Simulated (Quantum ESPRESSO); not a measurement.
Quantum ESPRESSO is run on PtSe2 (P-3m1, 3 atoms in the cell), and the run fails. The aim is a self-consistent single point with DFT, PBEsol, plane waves, SSSP 1.1.2 efficiency (PBE) pseudopotentials.

Input:

```fortran
&CONTROL
   calculation = 'scf'
   outdir = './tmp'
   pseudo_dir = './'
   verbosity = 'high'
   tprnfor = .true.
   tstress = .true.
/
&SYSTEM
   ibrav = 0
   nat = 3
   ntyp = 2
   ecutwfc = 40
   ecutrho = 320
   occupations = 'smearing'
   smearing = 'gaussian'
   degauss = 0.00147
   input_dft = 'pbesol'
/
&ELECTRONS
   conv_thr = 1.0d-9
   electron_maxstep = 2
   mixing_beta = 0.4
/
ATOMIC_SPECIES
Pt   195.0840  pt_pbe_v1.4.uspp.F.UPF
Se    78.9710  Se_pbe_v1.uspp.F.UPF
CELL_PARAMETERS {bohr}
   6.9748224039     0.0000000000     0.0000000000
  -3.4874112020     6.0403733887     0.0000000000
   0.0000000000     0.0000000000    10.9202510632
ATOMIC_POSITIONS {alat}
Pt    0.0000000000    0.0000000000    0.0000000000
Se    0.5000000000    0.2886751346    1.2127815142
Se    0.0000000000    0.5773502692    0.3528857431
K_POINTS {automatic}
8 8 5  0 0 0
```

The program printed (abridged):

```
     Self-consistent Calculation

     iteration #  1     ecut=    40.00 Ry     beta= 0.40

---- Real-time Memory Report at c_bands before calling an iterative solver
           188 MiB given to the printing process from OS
            53 MiB allocation reported by mallinfo(arena+hblkhd)
------------------

     negative rho (up, down):  1.805E-01 0.000E+00

     total energy              =    -296.16291390 Ry
     estimated scf accuracy    <       2.04682894 Ry

     iteration #  2     ecut=    40.00 Ry     beta= 0.40

---- Real-time Memory Report at c_bands before calling an iterative solver
           217 MiB given to the printing process from OS
            68 MiB allocation reported by mallinfo(arena+hblkhd)
------------------

     negative rho (up, down):  1.825E-01 0.000E+00

     total energy              =    -296.72933213 Ry
     estimated scf accuracy    <       1.41964147 Ry
     End of self-consistent calculation

     convergence NOT achieved after   2 iterations: stopping

   JOB DONE.
```

Question: What is wrong, and how is it fixed?

Answer: The fault is an iteration limit that is too low. The loop is cut before its threshold is met, so whatever is printed at the end is not self-consistent. To fix it, raise the limit, or leave it to the default. The run ended unconverged after 2 iterations.

An input that runs soundly differs in these lines (not the only fix; some lines may just follow from the change or write a value another way):
```diff
-   electron_maxstep = 2
```

With that input, the run converged in 11 iterations: free energy E − TS -4039.8589 eV; top of the valence band (on the code's own zero) 8.94 eV; gap on the k-point mesh 0.48 eV; pressure 0.30 GPa; largest force (vector length) 0.072 eV/Å (DFT, PBEsol, plane waves, SSSP 1.1.2 efficiency (PBE) pseudopotentials).

On the sound input: the starting cell comes from a database of computed structures (which also holds hypothetical and non-ambient phases and stackings), without a prior relaxation at this level. Its lattice was rescaled by a random factor within 2.5 % of one. Spin-orbit coupling is off. The layers stand clearly further apart in this cell than in real bulk PtSe2, which is a semimetal, so the gap is not that of the real crystal.
